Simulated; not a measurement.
**LiCl: biaxial strain +1.50 %, plane normal [001], relaxed out of plane**

Start from LiCl in the rock salt structure (space group Fm-3m, No. 225; a = 5.0642 Å). Axes: x, y, z lie along the cube axes.

One thing is altered: tensile biaxial strain of 1.50 % in the plane normal to [001], as in epitaxy on a mismatched substrate; the out-of-plane cell vector and the atoms relax.

Calculations: DFT with PBEsol, PAW potentials and a 420 eV plane-wave cutoff, no spin-orbit coupling. k-mesh 11×11×11 (Γ-centred); smearing 0.05 eV (Fermi–Dirac).

| quantity | base | changed | shift |
|---|---|---|---|
| volume per atom | 16.23 Å³ | 16.56 Å³ | +0.33 Å³ |
| space group | Fm-3m (No. 225) | I4/mmm (No. 139) | – |
| shortest interatomic distance | 2.532 Å | 2.508 Å | -0.024 Å |
| energy relative to the base (free energy F) | 0 meV/atom | +1.5 meV/atom | +1.5 meV/atom |
| pressure (mean of the normal stresses, compression positive) | 0.00 GPa | -0.63 GPa | -0.63 GPa |
| band gap | 6.35 eV | 6.21 eV | -0.14 eV |
| gap character | direct at Γ | direct at Γ | – |
| valence-band top at Γ (three highest levels, from the VBM) | – | 0.00, 0.00, -0.07 eV | – |
| valley order (the lowest conduction-band minima on the path, energy above the VBM, named in the base's zone) | Γ 6.35 eV; L along ⟨111⟩ 6.58 eV; X along ⟨100⟩ 7.78 eV | Γ 6.21 eV; L along [1-1-1] 6.54 eV; X along [001] 7.69 eV | – |
| out-of-plane strain | – | -0.96 % | – |
| ratio −ε⊥/ε∥ | – | 0.64 | – |
| mean in-plane stress (compression positive) | – | -0.9 GPa | – |

Final structure (turned so that z lies along the plane normal):

```yaml
crystal:
  lattice:
    - [3.63464, 0.00000, 0.00000]
    - [0.00000, 3.63464, 0.00000]
    - [1.81732, -1.81732, 2.50780]
  atoms:
    - { symbol: Li, position: [0.00000, 0.00000, 0.00000] }
    - { symbol: Cl, position: [0.50000, 0.50000, 0.00000] }
```

Cost of the whole job for the changed cell (relaxation, final SCF and bands): roughly 13 core-seconds.

No phonon test of stability was made. k-point labels follow each cell's own Brillouin zone.
